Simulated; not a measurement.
NaF: band gap against strain

NaF (rock salt, Fm-3m, 12.988 Å³/atom at rest) under an equal strain ε in the (111) plane with the normal axis free, as in a coherent film. PBE in a plane-wave DFT program (PAW, default set), 420 eV, 12×12×12 Γ-centred mesh, Fermi-Dirac smearing 0.05 eV; ions are relaxed within the symmetry of each cell. Gaps are the smallest over the k-mesh and a band path, without spin-orbit coupling; in all rows the valence edge lies at Γ and the conduction edge at Γ.

Here s stands for strain and Eg for gap.

| strain (%) | gap (eV) |
|---|---|
| -2.50 | ? |
| -1.25 | 6.154 |
| -0.83 | 6.132 |
| -0.42 | 6.111 |
| 0.00 | 6.087 |

The 4 complete rows are fitted with a straight line, Eg against s. Means: s -0.62500, Eg 6.1210. About the means, the sum of products is -0.046180 and the sum of squares of s is 0.86530; the slope is their ratio. Least squares gives Eg = 6.0876 - 0.05337·s. Residuals (row less fit): -0.0003, 0.0001, 0.0010, -0.0006; standard error 0.0008 (degrees of freedom: 2). Over these rows the gap moves by -5.3 ± 0.09 eV per unit strain.

Question: Predict the withheld Eg at s = -2.50 from the fit, and compare with the calculation.

Answer: Eg = 6.0876 - 0.05337 × (-2.50) = 6.2210 eV. The calculation gives 6.217 eV, 0.0040 eV below the prediction (3.1 % of the range of Eg in the table). The row lies outside the fitted rows, so this is an extrapolation. From the scatter of the fitted rows alone, a prediction at this place has a standard error of 0.0020 eV, so the miss is 2.0 times that.

One order more, fitted to all 7 runs of the series, follows each within 0.001, so the miss is the next term of a smooth law. Rows are the converged runs of the series near zero and its far end; series whose fitted rows scatter by over a few per cent of the range, as at a crossing or softening among them, aren't shown in this form. Most that stay on the fit to the last digits aren't either.
